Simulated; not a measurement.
Starting geometry of a relaxation of a model of amorphous Hf30O62 on silicon (001), as a machine-learned potential (CHGNet) left it. It is a model cell: composition and starting density were chosen by hand.

```
CELL_PARAMETERS angstrom
     10.94000     0.00000     0.00000
      0.00000    10.94000     0.00000
      0.00000     0.00000    22.26717
ATOMIC_POSITIONS crystal
  Si 0.93719 0.06096 0.01719
  Si 0.21142 0.26925 0.01612
  Si 0.01638 0.49354 0.01310
  Si 0.21926 0.76739 0.00606
  Si 0.50940 0.96292 0.01605
  Si 0.78321 0.21768 0.01615
  Si 0.48550 0.50233 0.02024
  Si 0.72680 0.77103 0.01177
  Si 0.10464 0.12853 0.07497
  Si 0.36222 0.37074 0.07363
  Si 0.11447 0.63344 0.07323
  Si 0.35814 0.87079 0.07402
  Si 0.61762 0.12291 0.06631
  Si 0.87255 0.37716 0.07034
  Si 0.62074 0.62679 0.07254
  Si 0.86220 0.88770 0.07016
  Si 0.99012 0.25504 0.13721
  Si 0.23523 0.00203 0.13408
  Si 0.98610 0.75826 0.13305
  Si 0.24330 0.50418 0.13379
  Si 0.49222 0.24604 0.13178
  Si 0.73584 0.00167 0.13474
  Si 0.48927 0.74755 0.13423
  Si 0.74394 0.50006 0.13223
  Si 0.12197 0.37625 0.19570
  Si 0.36414 0.12460 0.19486
  Si 0.11200 0.87744 0.19687
  Si 0.36715 0.62551 0.19681
  Si 0.61570 0.37531 0.19314
  Si 0.86670 0.12201 0.19624
  Si 0.61317 0.87320 0.19608
  Si 0.86498 0.62913 0.19453
  Si 0.98928 0.99765 0.26183
  Si 0.24244 0.24922 0.25939
  Si 0.99513 0.50259 0.25274
  Si 0.23871 0.75043 0.25657
  Si 0.48555 0.99654 0.25568
  Si 0.74061 0.24842 0.25262
  Si 0.49242 0.50135 0.25846
  Si 0.73955 0.75126 0.25941
  Si 0.11701 0.12214 0.32304
  Si 0.36632 0.37716 0.32077
  Si 0.11760 0.62122 0.31689
  Si 0.35741 0.87675 0.31911
  Si 0.61752 0.12045 0.31290
  Si 0.87425 0.36991 0.30980
  Si 0.61466 0.62764 0.32201
  Si 0.86516 0.86956 0.32513
  Si 0.98847 0.25092 0.37904
  Si 0.23630 0.99444 0.38865
  Si 0.99196 0.72836 0.38394
  Si 0.23889 0.50203 0.38413
  Si 0.49715 0.24683 0.37431
  Si 0.72910 0.00151 0.38234
  Si 0.47265 0.75452 0.38476
  Si 0.76044 0.49906 0.37084
  Si 0.08482 0.39915 0.43997
  Si 0.40445 0.09689 0.43365
  Si 0.14470 0.81152 0.44559
  Si 0.32051 0.66147 0.44587
  Si 0.66737 0.33793 0.42091
  Si 0.81604 0.17362 0.42870
  Si 0.54980 0.93020 0.43424
  Si 0.91617 0.55696 0.43862
  Hf 0.18484 0.23368 0.86929
  Hf 0.46308 0.77749 0.56933
  Hf 0.82724 0.18701 0.87605
  Hf 0.18800 0.64411 0.54511
  Hf 0.94635 0.78741 0.59526
  Hf 0.31027 0.43667 0.78500
  Hf 0.78608 0.09887 0.72622
  Hf 0.60900 0.38013 0.89685
  Hf 0.78656 0.48251 0.53059
  Hf 0.68248 0.98110 0.56633
  Hf 0.51456 0.23354 0.77349
  Hf 0.05166 0.09656 0.66203
  Hf 0.06570 0.45105 0.64172
  Hf 0.68952 0.65593 0.65170
  Hf 0.86699 0.62547 0.87609
  Hf 0.99008 0.36684 0.78779
  Hf 0.54071 0.28638 0.53307
  Hf 0.45673 0.79292 0.91567
  Hf 0.30501 0.00749 0.78874
  Hf 0.93431 0.89021 0.93329
  Hf 0.88893 0.82436 0.76214
  Hf 0.19000 0.54653 0.91595
  Hf 0.21262 0.68213 0.74873
  Hf 0.40092 0.47482 0.64968
  Hf 0.24628 0.23628 0.55864
  Hf 0.77591 0.35700 0.66335
  Hf 0.56926 0.91162 0.70205
  Hf 0.25429 0.92320 0.64639
  Hf 0.61137 0.59978 0.78936
  Hf 0.24980 0.99155 0.93313
  O  0.30679 0.84334 0.73102
  O  0.23768 0.60506 0.82770
  O  0.40558 0.31727 0.59692
  O  0.04696 0.62653 0.60945
  O  0.06065 0.91316 0.63439
  O  0.50649 0.42281 0.81344
  O  0.68583 0.50608 0.70716
  O  0.67946 0.02853 0.65644
  O  0.14724 0.33077 0.50416
  O  0.93043 0.42667 0.70736
  O  0.39987 0.33740 0.71780
  O  0.94685 0.00635 0.73099
  O  0.20012 0.05580 0.71529
  O  0.35430 0.18414 0.81899
  O  0.12999 0.39168 0.98254
  O  0.62449 0.42228 0.48525
  O  0.65778 0.24668 0.71380
  O  0.16194 0.31012 0.78163
  O  0.28416 0.76365 0.59959
  O  0.07806 0.79099 0.52285
  O  0.88374 0.18954 0.66018
  O  0.52606 0.70132 0.84852
  O  0.43630 0.93459 0.63165
  O  0.90196 0.41316 0.59428
  O  0.71522 0.50861 0.86000
  O  0.85451 0.23290 0.78568
  O  0.55467 0.89340 0.51162
  O  0.77980 0.68244 0.79411
  O  0.43520 0.98828 0.94978
  O  0.24730 0.50324 0.60516
  O  0.94412 0.79604 0.85320
  O  0.47972 0.04461 0.75143
  O  0.85315 0.01558 0.88130
  O  0.24981 0.18479 0.95203
  O  0.99967 0.55985 0.94172
  O  0.79201 0.64174 0.57594
  O  0.38557 0.57485 0.72979
  O  0.58535 0.73271 0.72342
  O  0.05440 0.75671 0.74432
  O  0.62420 0.81814 0.61665
  O  0.21013 0.07275 0.59592
  O  0.16682 0.05001 0.85076
  O  0.80515 0.74126 0.94591
  O  0.84270 0.75809 0.67620
  O  0.74766 0.28794 0.94241
  O  0.84814 0.92202 0.56230
  O  0.38837 0.17122 0.50507
  O  0.29523 0.69327 0.94535
  O  0.64334 0.15015 0.55013
  O  0.50805 0.60913 0.61399
  O  0.60207 0.85085 0.97834
  O  0.00098 0.26582 0.87183
  O  0.63608 0.21976 0.84330
  O  0.72186 0.93690 0.76025
  O  0.66303 0.39145 0.59511
  O  0.12653 0.85742 0.95758
  O  0.49587 0.46762 0.94662
  O  0.33960 0.89209 0.85865
  O  0.97907 0.52140 0.82727
  O  0.27140 0.39961 0.87603
  O  0.16266 0.50773 0.71908
  O  0.12469 0.27393 0.63551
```

Method: PBE, scalar-relativistic without spin-orbit coupling (plane waves to 420 eV, PAW). Sampling: the zone centre alone; Fermi-Dirac width 0.05 eV; no spin polarisation. One k-point is coarse where levels lie close to the Fermi energy, as here: forces can move by some tenths of an eV/Å on a denser mesh. The cell may change along c alone.

Neighbours within Si-Si 2.60 Å, Si-Hf 2.89 Å, Si-O 2.12 Å, Hf-Hf 3.34 Å, Hf-O 2.58 Å, O-O 1.58 Å count as bonded. Two cations that share two anions don't count as bonded, nor two that share one unless they lie closer than Si-Si 2.38 Å, Si-Hf 2.81 Å, Hf-Hf 3.25 Å.

Problem. What does the relaxation do?

Solution. The energy falls by 39 meV/atom in 21 steps, and the largest force component goes from 1.70 to 0.029 eV/Å. The run converged. The volume changes by -2.4 %, to 2601.8 Å³ (the energy change holds a step of up to some meV/atom where a fresh plane-wave basis is taken at the new cell). Stress components of up to 0.8 GPa stay. Mean coordination at one set of cut-offs (metal atoms count anions alone where O, N, F or Cl are present; crystal and film together): Si 3.97 to 3.97, Hf 5.43 to 5.50, O 2.90 to 2.94. A later run seeded with moments lost them.

Problem. Which 6 atoms move most, and how (Å, apart from the cell's own change and a common shift)?

Solution. 
```json
[
 {"atom": "O142", "dx": "-0.88", "dy": "-0.46", "dz": "-0.19"},
 {"atom": "Si64", "dx": "0.60", "dy": "0.32", "dz": "0.58"},
 {"atom": "O130", "dx": "-0.58", "dy": "-0.44", "dz": "-0.27"},
 {"atom": "Hf86", "dx": "-0.58", "dy": "-0.34", "dz": "-0.34"},
 {"atom": "Si7", "dx": "-0.28", "dy": "0.63", "dz": "-0.29"},
 {"atom": "O155", "dx": "0.57", "dy": "-0.02", "dz": "-0.46"}
]
```
